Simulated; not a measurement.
Reference: K$_{3}$Sb (Fm-3m), PBEsol, rigid bands (plane waves, PAW, scalar-relativistic); axes and stresses refer to this cell.

```yaml
crystal:
  lattice:
    - [0.00000, 4.19417, 4.19417]
    - [4.19417, 0.00000, 4.19417]
    - [4.19417, 4.19417, 0.00000]
  atoms:
    - { symbol: K, position: [0.50000, 0.50000, 0.50000] }
    - { symbol: K, position: [0.75000, 0.75000, 0.75000] }
    - { symbol: K, position: [0.25000, 0.25000, 0.25000] }
    - { symbol: Sb, position: [0.00000, 0.00000, 0.00000] }
```

* **electron conductivity mass**: 0.133 mₑ
* **Seebeck coefficient, n-type 1e19 cm⁻³**: -82 μV/K
* **Seebeck coefficient, p-type 1e19 cm⁻³**: 651 μV/K

Change: functional r2SCAN on the same cell. What happens to electron conductivity mass, Seebeck coefficient, n-type 1e19 cm⁻³, Seebeck coefficient, p-type 1e19 cm⁻³?

electron conductivity mass grows to 0.180 mₑ; Seebeck coefficient, n-type 1e19 cm⁻³ increases in size to -105 μV/K; Seebeck coefficient, p-type 1e19 cm⁻³ moves little, to 651 μV/K.

Masses are for dilute carriers at 300 K, harmonic means over directions unless an axis is named. Seebeck coefficients are for the stated density at 300 K, with one relaxation time for all states and whether or not that doping can be reached. Spin-orbit coupling is left out unless a row names it; without it the gap and masses of crystals with these elements can be far off. 

Formula and space group known from diffraction (Crystallography Open Database), not checked to be the room-temperature form: K3Sb (Fm-3m).
